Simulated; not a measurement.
F on the 1x1 (111) surface of fcc Al, one in a 2x2 cell: adsorption energies (eV for each) against ½ F2(g) (plane waves, PAW). Structures relaxed with PBE; the other functionals are single points on them, with slab and gas at the same level. No dispersion, zero-point or thermal terms. Rows are starts at which the adsorbate stayed.

Set-up: 17 atoms, 7.0 Å thick at the start under the adsorbate (thin: gaps and levels are the slab's own); mesh 6x6x1; 0.1 eV smearing; dipole correction on; 8 atoms held, the rest relaxed; each run with such symmetry as its start has; no spin, no spin-orbit, no U, no dispersion correction.

```tsv
site	PBE	RPBE	r2SCAN
top Al	-4.01	[?]	-4.24
hollow Al-Al-Al over Al at depth 2.3 Å	-3.55	[?]	-3.69
hollow Al-Al-Al over Al at depth 4.6 Å	-3.70	[?]	-3.90
bridge Al-Al (span 2.9 Å)	-3.85	[?]	-4.07
```

**Question.** Complete the blanks.

**Answer.** 
- top Al, RPBE: -3.89
- hollow Al-Al-Al over Al at depth 2.3 Å, RPBE: -3.38
- hollow Al-Al-Al over Al at depth 4.6 Å, RPBE: -3.50
- bridge Al-Al (span 2.9 Å), RPBE: -3.66

RPBE moves the energies by 0.17 eV on average against PBE and puts 'top Al' lowest, as PBE does. r2SCAN moves the energies by -0.20 eV on average against PBE and puts 'top Al' lowest, as PBE does.

The program is an electronic-structure code.
